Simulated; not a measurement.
Step by step: formation energy of K2TiOF4 (P4/mmm) from the elements

Subject: the formation energy of K2TiOF4 (P4/mmm) from the elements. Reaction: Ti (hcp) + 2 K (bcc) + 1/2 O2 (gas) + 2 F2 (gas) → K2TiOF4 (P4/mmm). The sign is products less reactants. The value is per atom of the solid.

K2TiOF4 (P4/mmm), 8 atoms in the cell; this is a structure built by hand that this text hasn't matched to a measured one; spin state with PBE: run without spin. Conventional cell: a = 6.108 Å, b = 6.108 Å, c = 3.779 Å, α = 90.00°, β = 90.00°, γ = 90.00°.

The program with PAW potentials; structures come from PBE relaxations, nuclei static, no net charge. The program runs with its default PAW set. Other levels take these structures. The lattices are those relaxed with PBE, so at other levels the solids can be strained, which adds to the spread. A dispersion term (D3(BJ), or D4 for r2SCAN) was computed beside these levels and is taken off wherever the name lacks it.

Total energies of the cells in eV, at zero smearing width. They compare only within one column; the weights balance every element.

```tsv
cell	atoms	weight	PBE	RPBE
K2TiOF4 (P4/mmm)	8	+2	-9387.37388	-9410.28285
Ti (hcp)	2	−1	-4999.33129	-5008.06749
K (bcc)	1	−4	-1537.78405	-1542.07899
O2 (gas)	2	−1	-1129.93688	-1133.88935
F2 (gas)	2	−4	-1611.18697	-1615.58667
```

PBE: 2 × (-9387.37388) − (-4999.33129) − 4 × (-1537.78405) − (-1129.93688) − 4 × (-1611.18697) = -49.596 eV; dividing by 16 atoms gives -3.10 eV/atom.

RPBE: 2 × (-9410.28285) − (-5008.06749) − 4 × (-1542.07899) − (-1133.88935) − 4 × (-1615.58667) = -47.946 eV; dividing by 16 atoms gives -3.00 eV/atom.

What follows from the PBE value: A formula unit of K2TiOF4 has 8 atoms, so it forms with -3.0997 × 8 = -24.798 eV, or -2392.6 kJ/mol at 96.485 kJ/mol per eV.
